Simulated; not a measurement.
Effect of electrons 2.0×10^22 cm⁻³ on BN

Base system: BN in the wurtzite structure (space group P6_3mc, No. 186; a = 2.555 Å, c = 4.225 Å).

It is then changed as follows: electron doping at 2.0×10^22 cm⁻³ (0.477 per cell), with a uniform compensating background and a 300 K Fermi–Dirac width. The cell is held fixed and the atoms are relaxed in the doped state, which shortens the B–N bond along c from 1.583 to 1.518 Å, so the shifts include this relaxation.

Calculations: DFT with PBE, PAW potentials and a 420 eV plane-wave cutoff, without spin-orbit coupling. Settings: 26×26×14 k-points, 0.0259 eV Fermi–Dirac smearing.

| quantity | base | changed | shift |
|---|---|---|---|
| gap between the host's bands | 5.23 eV | 4.04 eV | -1.19 eV |
| gap character | indirect, Γ → K | indirect, Γ → K | – |
| Fermi level relative to the doped band's edge (positive inside the band; to 0.05 eV) | – | +2.25 eV | – |

Charged cell with a jellium background: band edges are those of the host's band count, energies are not comparable with the neutral cell, and many-body gap narrowing is missing. Stability against distortions was not tested.
